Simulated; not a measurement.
## A computed series for Al2Cu: point defects

Consider a 24-atom supercell of Al₂Cu (space group I4/mcm, No. 140) at its relaxed geometry.

```yaml
crystal:
  lattice:
    - [-6.00204, 0.00000, 4.81446]
    - [0.00000, -6.00204, 4.81446]
    - [6.00204, 0.00000, 4.81446]
  atoms:
    - { symbol: Al, position: [0.25000, 0.34107, 0.40893] }
    - { symbol: Al, position: [0.00000, 0.84107, 0.65893] }
    - { symbol: Al, position: [0.75000, 0.34107, 0.90893] }
    - { symbol: Al, position: [0.50000, 0.84107, 0.15893] }
    - { symbol: Al, position: [0.34107, 0.65893, 0.50000] }
    - { symbol: Al, position: [0.09107, 0.15893, 0.75000] }
    - { symbol: Al, position: [0.84107, 0.65893, 0.00000] }
    - { symbol: Al, position: [0.59107, 0.15893, 0.25000] }
    - { symbol: Al, position: [0.90893, 0.84107, 0.25000] }
    - { symbol: Al, position: [0.65893, 0.34107, 0.50000] }
    - { symbol: Al, position: [0.40893, 0.84107, 0.75000] }
    - { symbol: Al, position: [0.15893, 0.34107, 0.00000] }
    - { symbol: Al, position: [0.00000, 0.15893, 0.34107] }
    - { symbol: Al, position: [0.75000, 0.65893, 0.59107] }
    - { symbol: Al, position: [0.50000, 0.15893, 0.84107] }
    - { symbol: Al, position: [0.25000, 0.65893, 0.09107] }
    - { symbol: Cu, position: [0.12500, 0.00000, 0.12500] }
    - { symbol: Cu, position: [0.87500, 0.50000, 0.37500] }
    - { symbol: Cu, position: [0.62500, 0.00000, 0.62500] }
    - { symbol: Cu, position: [0.37500, 0.50000, 0.87500] }
    - { symbol: Cu, position: [0.37500, 0.00000, 0.37500] }
    - { symbol: Cu, position: [0.12500, 0.50000, 0.62500] }
    - { symbol: Cu, position: [0.87500, 0.00000, 0.87500] }
    - { symbol: Cu, position: [0.62500, 0.50000, 0.12500] }
```

One neutral defect a cell, atoms relaxed at fixed cell.

Calculations: unnamed code, PBEsol, PAW, cutoff 420 eV, without spin-orbit coupling, earlier PAW set.

| case | pressure | largest displacement of a host atom from its site in the perfect cell |
|---|---|---|
| perfect supercell | 0.0 GPa | – |
| Cu on a Al site (antisite), symmetric start | -1.4 GPa | 0.12 Å |
| B put on an Al site, symmetric start; B relaxed far off the site | -1.7 GPa | 0.11 Å |
| Al on a Cu site (antisite) | 2.5 GPa | 0.09 Å |

The cell is small, so the values are those of an ordered compound at a high defect concentration; dilute-limit values will differ. Defects with a symmetric start kept the site's symmetry and may sit on a saddle; the others started slightly shaken. Boron moved more than 1 Å from the Al site within that symmetry, so its row isn't for boron at the site's centre; the last column leaves out the boron atom's own shift. All final runs are without spin polarisation.
